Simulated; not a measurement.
## Sr3BiN in the anti-perovskite structure (space group Pm-3m, No. 221; a cell from a computed database, its experimental status unchecked)

```cif
data_BiNSr3
_chemical_formula_sum 'Sr3 Bi1 N1'
_space_group_name_H-M_alt 'P 1'
_space_group_IT_number 1
_cell_length_a 5.25048
_cell_length_b 5.25048
_cell_length_c 5.25048
_cell_angle_alpha 90.000
_cell_angle_beta 90.000
_cell_angle_gamma 90.000
loop_
_space_group_symop_operation_xyz
  'x, y, z'
loop_
_atom_site_label
_atom_site_type_symbol
_atom_site_fract_x
_atom_site_fract_y
_atom_site_fract_z
_atom_site_occupancy
Sr1 Sr 0.50000 0.50000 0.00000 1
Sr2 Sr 0.00000 0.50000 0.50000 1
Sr3 Sr 0.50000 0.00000 0.50000 1
Bi1 Bi 0.00000 0.00000 0.00000 1
N1 N 0.50000 0.50000 0.50000 1
```

Calculations: PBE/PAW, no spin-orbit coupling, earlier PAW set. Γ-centred 6×6×6 mesh, Fermi–Dirac width 0.05 eV.

The volume per atom is 28.95 Å³ and the density is 5.57 g/cm³. The band gap is 0.29 eV, direct at Γ, the electron mass (degenerate bands, along [100]) is 0.099, 0.70 mₑ and the hole mass (degenerate bands, along [100]) comes out as 0.045, 0.36, 0.36 mₑ. The lowest conduction-band minima above the VBM comes out as Γ 0.29 eV and the total energy is -4684.063 eV/atom (σ→0; compares only within this code and set-up).

Spin-orbit coupling, missing from the scalar runs, can matter with Bi. Effective masses come from finite differences of ±0.01 Å⁻¹. Stability against distortions was not tested. A zero or small gap of Sr3BiN can be the functional's error rather than a property of the material.
